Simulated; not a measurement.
Worked example: self-consistent single point of MnIr (P4mm, 2 atoms in the cell) in the unnamed code.

Method: PBEsol, default PAW files made with PBE (plane waves; the unnamed code).

The change in words: lattice scaled by 0.98; basis.ecutrho_ratio: default → 5. Reference geometry:
```
MnIr
1.0
    2.65496     0.00000     0.00000
    0.00000     2.65496     0.00000
    0.00000     0.00000     3.65346
Mn Ir
1 1
Cartesian
  1.32748   1.32748   1.87673
  0.00000   0.00000   0.00000
```
Moments meant for the start (each program seeds them in its own way; μB, in the order of the atoms Mn Ir): 4.0 0.0.

Reference input (self-consistent single point, DFT, PBEsol, plane waves, default PAW files made with PBE): basis.ecutwfc = 420 eV; kpoints.mp_grid.grid = 10 10 8; hamiltonian.xc = pbesol; hamiltonian.pseudopotentials = {kind: paw} (the program's default PAW files); magnetization.spin_polarized = true; scf.occupations.method = fermi_dirac; scf.occupations.width = 0.1 eV. This run's input differs from it in these lines:

Unnamed-code input:
```diff
@@ -3,7 +3,7 @@
   lattice:
-    - [2.654961, 0.000000, 0.000000]
-    - [0.000000, 2.654961, 0.000000]
-    - [0.000000, 0.000000, 3.653457]
+    - [2.601862, 0.000000, 0.000000]
+    - [0.000000, 2.601862, 0.000000]
+    - [0.000000, 0.000000, 3.580388]
   atoms:
-    - { symbol: Mn, position_ang: [1.327481, 1.327481, 1.876730], spin: 4.0 }
+    - { symbol: Mn, position_ang: [1.300931, 1.300931, 1.839195], spin: 4.0 }
     - { symbol: Ir, position_ang: [0.000000, 0.000000, 0.000000] }
@@ -11,2 +11,3 @@
   ecutwfc: 420.0 eV
+  ecutrho_ratio: 5
 kpoints:
```

Log, with long lists cut:

```
SCF iter   1: F=—  HF=-15670.220292 eV  |F-HF|=—  |Δ(HF+E_count)|=         —  Δρ=2.54e-1 (↑2.54e-1 ↓1.35e-1)  dr2=3.52e0  dr2_m=8.19e0  M=1.107 μB ∫|m|=1.361 μB  β_m=0.30  ethr=3.10e-3  ⟨swp⟩=4.2  Hψ=16859  notcnv=0
Mixer restart at iter 1: flushing history
all-band conjugate gradients solve this SCF's bands
preconditioner: auto → none
   [... lines left out ...]
SCF iter  12: F=—  HF=-15668.109690 eV  |F-HF|=—  |Δ(HF+E_count)|=   5.71e-9  Δρ=9.27e-6 (↑9.27e-6 ↓9.21e-6)  dr2=1.17e-7  dr2_m=2.48e-10  M=0.975 μB ∫|m|=1.182 μB  β_m=0.75  ethr=3.26e-11  ⟨swp⟩=2.0  Hψ=7661  notcnv=0
SCF iter  13: F=-15668.109690 eV  HF=-15668.109690 eV  |F-HF|=2.44e-10  |Δ(HF+E_count)|=   8.48e-9  Δρ=8.43e-7 (↑6.37e-7 ↓8.43e-7)  dr2=3.17e-10  dr2_m=3.02e-11  M=0.975 μB ∫|m|=1.182 μB  ethr=3.26e-11  ⟨swp⟩=1.9  Hψ=12418  notcnv=0
SCF 1 converged in 13 iterations: F = -15668.109690 eV  dr2 = 3.17e-10
Magnetization: 0.9752 μB (16.4876 up, 15.5124 down)
Absolute magnetization: 1.1846 μB (∫|ρ↑−ρ↓|, with the PAW one-centre terms)
Spin contamination: 0.0550 ħ² per cell (⟨S²⟩ above its minimum at these occupations)
Per-site moments (μB) at R_I (Å): [(1.036417007119956, 1.0449037814916575), (-0.07520107204001425, 1.0449037814916575)]
Free energy (F): -15668.109690 eV
Internal energy: -15668.046863 eV  (E = F + TS)
E sigma→0 (E₀):  -15668.078276 eV
Entropy (-TS):   -0.062827 eV (-31.414 meV/atom)
Fermi energy:    24.018212 eV
--- Forces (eV/Å), atoms counted from 1 ---
  atom   1  Mn    -0.00000000     0.00000000    -0.35535826
  atom   2  Ir     0.00000000     0.00000000     0.35535855
--- Stress (GPa, compression-positive) ---
        8.835469       0.000000      -0.000000
        0.000000       8.835469       0.000000
       -0.000000       0.000000       9.103409
  P = ⅓ Tr σ = 8.9248 GPa (89.248 kbar)
  The stress holds the Pulay correction. Without it, at fixed plane waves, as pw.x and ABINIT print it: P = 8.8622 GPa
```

The run converged in 13 iterations. Against the reference run the free energy drops by 4.6 meV/atom, the pressure goes from -9.60 to 8.92 GPa, the largest force goes from 0.291 to 0.355 eV/Å and the size of the net moment goes from 0.60 to 0.49 μB/atom.

The starting cell comes from a database of computed structures (which also holds hypothetical and non-ambient phases and stackings), without a prior relaxation at this level. Its lattice was rescaled by up to half a per cent. One atom was moved a little off its site on purpose. For this run, on top of that: lattice scaled by 0.98. With one magnetic atom in the cell only a parallel order of the Mn moments is possible. Real tetragonal MnIr is an antiferromagnet, so the moments, pressures and forces here belong to a ferromagnetic state that isn't its ground state. The unnamed code's pressure includes its estimate of the finite-basis (Pulay) stress.
